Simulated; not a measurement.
Consider a periodic stack without vacuum, fcc Ag (1 1 1) on corundum (0 0 1) (film strained to the substrate, faces as cut): substrate slab Al12O18, film Ag12, surface cells [[1, 0], [0, 1]] and [[-1, 2], [-1, -1]], film strained by -5.4 and -5.4 %, faces Al/Al and Ag/Ag as cut (like faces can put a slab off its formula). Its start:

```
CELL_PARAMETERS angstrom
      4.80875     0.00000    -0.00248
     -2.40438     4.16450     0.00136
     -1.21525     1.38892    25.83436
ATOMIC_POSITIONS crystal
  Al 0.01035 0.95458 0.13657
  Al 0.67178 0.30731 0.07828
  Al 0.34269 0.62470 0.12595
  Al 0.68337 0.26379 0.20874
  O  0.68320 0.95642 0.09166
  O  0.31623 0.29249 0.09170
  O  0.65772 0.60820 0.17502
  O  0.34723 0.91920 0.17502
  O  0.03620 0.29772 0.17503
  O  0.01937 0.65951 0.09166
  Al 0.69248 0.22923 0.31236
  Al 0.35169 0.59085 0.22757
  Al 0.02408 0.90254 0.29244
  Al 0.36482 0.54091 0.37724
  O  0.38269 0.24757 0.26010
  O  0.99402 0.55187 0.26011
  O  0.33385 0.88418 0.34470
  O  0.02957 0.19123 0.34470
  O  0.72250 0.57990 0.34470
  O  0.68699 0.94054 0.26010
  Al 0.37353 0.50709 0.47886
  Al 0.03308 0.86798 0.39606
  Al 0.70591 0.17721 0.46826
  Al 0.04428 0.82449 0.52636
  O  0.05866 0.52359 0.42977
  O  0.68024 0.83406 0.42977
  O  0.03297 0.17548 0.51312
  O  0.69662 0.47220 0.51313
  O  0.39985 0.83910 0.51313
  O  0.36911 0.21253 0.42977
  Ag 0.80519 0.78116 0.65638
  Ag 0.13883 0.44792 0.65577
  Ag 0.47225 0.11491 0.65593
  Ag 0.81319 0.41546 0.75311
  Ag 0.14665 0.08248 0.75311
  Ag 0.47961 0.74891 0.75311
  Ag 0.82190 0.04952 0.85163
  Ag 0.15515 0.71598 0.85162
  Ag 0.48836 0.38271 0.85166
  Ag 0.83078 0.68380 0.94866
  Ag 0.16408 0.35037 0.94894
  Ag 0.49730 0.01675 0.94874
```

The start was prepared with a machine-learned potential, and the result is one local minimum, with the in-plane cell held and forces under 0.04 eV/Å; the film can end far from its bulk form.

These are PBE (plane waves to 420 eV, PAW) values and carry that method's errors. Scalar-relativistic, without spin–orbit coupling; the runs are not spin-polarised; PBE gaps are too small against experiment. Its k-point mesh 6×6×1, Fermi–Dirac width 0.05 eV.

### Question
Predict the relaxed interface.

### Answer
| Quantity | Value |
|---|---|
| interface area | 20.0 Å² |
| period | 24.05 Å |
| gaps between the outermost planes at the two interfaces | 2.44 and 2.42 Å |
| Ag–Al contacts across the interfaces within 1.22 times the sum of covalent radii | 6, mean 2.92 Å |
